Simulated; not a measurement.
Some atoms of an NVE trajectory of MoS2 (2H layers), cell Mo32S64, begun in the crystal structure [in the run: it stayed crystalline; mean temperature 300 K (target 300 K); density 4.99 g/cm³]; time step 2.0 fs, velocity Verlet. Level of theory: PBE + D3(BJ) (plane waves, PAW). On the run's last frame a denser k-mesh moved the forces by 0.015 eV/Å rms, the static pressure by -0.40 GPa and the free energy by -16 meV/atom, which is about how far such values are converged.

```
atom  mass (u)                  x y z (Å)                       v (Å/fs)                F (eV/Å)
----  --------  -------------------------  -----------------------------  ----------------------
S1      32.060    1.54826 1.03027 4.68262    0.001704 0.005189 -0.005323   0.3596 -1.4364 0.5062
S27     32.060    3.19097 1.76673 7.74061   -0.001877 0.003935 -0.001688    0.0613 0.2703 0.2093
Mo36    95.950    4.73774 4.54513 3.12949  -0.002692 -0.000704 -0.000449  -0.7631 0.0539 -0.0031
S50     32.060   6.40131 1.82361 10.92955   -0.000564 0.006210 -0.000637  -0.1484 0.5234 -0.6755
S68     32.060    6.19518 9.03593 1.66154   -0.003241 -0.001483 0.000398   0.7763 -0.0750 0.1761
Mo96    95.950  11.00578 10.00317 3.10637   -0.000024 0.001549 -0.000221    0.3308 1.1355 0.6657
```

Question: Give their positions one step later.

Answer: x' = x + vΔt + FΔt²/(2m), with 1 eV/(Å·u) = 0.0096485 Å/fs².
```json
[
 {"atom": "S1", "x' y' z' (Å)": "1.55189 1.03978 4.67228"},
 {"atom": "S27", "x' y' z' (Å)": "3.18726 1.77477 7.73736"},
 {"atom": "Mo36", "x' y' z' (Å)": "4.73220 4.54373 3.12859"},
 {"atom": "S50", "x' y' z' (Å)": "6.40009 1.83634 10.92787"},
 {"atom": "S68", "x' y' z' (Å)": "6.18917 9.03292 1.66245"},
 {"atom": "Mo96", "x' y' z' (Å)": "11.00580 10.00650 3.10607"}
]
```
